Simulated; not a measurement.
An input (r2SCAN, no SOC):

Input:
```yaml
crystal:
  lattice:
    - [4.7599058611, 0, 0]
    - [0, 4.7599058611, 0]
    - [0, 0, 3.2007910066]
  atoms:
    - { symbol: Sn, position: [0.5, 0.5, 0.5] }
    - { symbol: Sn, position: [0, 0, 0] }
    - { symbol: O, position: [0.8059099184, 0.8059099184, 0.5] }
    - { symbol: O, position: [0.3059099184, 0.6940900816, 0] }
    - { symbol: O, position: [0.6940900816, 0.3059099184, 0] }
    - { symbol: O, position: [0.1940900816, 0.1940900816, 0.5] }
basis: { ecutwfc: 500, ecutrho_ratio: 4, xc_grid: 4, fft_grid_basis: typed }
kpoints: { mp_grid: { grid: [7, 7, 10] } }
hamiltonian:
  xc: r2scan
  dispersion: none
  pseudopotentials: { kind: paw }
scf: { occupations: { method: fermi_dirac, width: 0.05 }, convergence: { dr2_threshold: 0.0000000006 } }
output: { forces: true, stress: true }
checkpoint: { write: state.ck, write_every: 1000 }
```

Which symmetry and how many k-points will the program report, and about how many plane waves at Γ?

Space group P42/mnm (ITA 136) with 16 operations, k-points 60 of 490, and 1867 plane waves at Γ.

Stability against distortions was not tested. The cell was made from IrO2 by this change: Ir → Sn.
